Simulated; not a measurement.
CsPbI3: response to strain

Start from CsPbI$_{3}$ in the cubic perovskite structure (space group Pm-3m, No. 221; a = 6.390 Å). Axes: x, y, z lie along the cube axes.

Strains are applied to the cell and any free atomic positions relax; under biaxial strain the out-of-plane vector relaxes too.

Levels (PAW): PBE (420 eV, no SOC); r2SCAN (500 eV, no spin-orbit coupling).

The base cell above is that of PBE; each level relaxes its own structures.

Notes on the quantities. pressure: mean of the normal stresses, compression positive.

```json
[
 {"case": "biaxial strain −0.96 %, plane normal [001], relaxed out of plane", "pressure, PBE": "0.26 GPa", "pressure, r2SCAN": "0.30 GPa"},
 {"case": "biaxial strain +0.81 %, plane normal [001], relaxed out of plane", "pressure, PBE": "-0.19 GPa", "pressure, r2SCAN": "-0.22 GPa"},
 {"case": "biaxial strain +2.70 %, plane normal [001], relaxed out of plane", "pressure, PBE": "-0.57 GPa", "pressure, r2SCAN": "-0.65 GPa"},
 {"case": "biaxial strain −0.72 %, plane normal [110], relaxed out of plane", "pressure, PBE": "0.12 GPa", "pressure, r2SCAN": "0.14 GPa"},
 {"case": "isotropic strain −4.98 %", "pressure, PBE": "3.22 GPa", "pressure, r2SCAN": "3.65 GPa"},
 {"case": "isotropic strain −3.09 %", "pressure, PBE": "1.72 GPa", "pressure, r2SCAN": "1.95 GPa"},
 {"case": "isotropic strain −0.44 %", "pressure, PBE": "0.20 GPa", "pressure, r2SCAN": "0.23 GPa"},
 {"case": "uniaxial strain ε_zz = +2.57 %", "pressure, PBE": "-0.33 GPa", "pressure, r2SCAN": "-0.37 GPa"}
]
```

The two levels differ by at most about 0.43 GPa. They put the cases in the same order.

No phonon test of stability was made. Many cubic perovskites are stable only at high temperature; tilts and polar distortions were not tested. This is not the structure that CsPbI3 has at room temperature and ambient pressure.
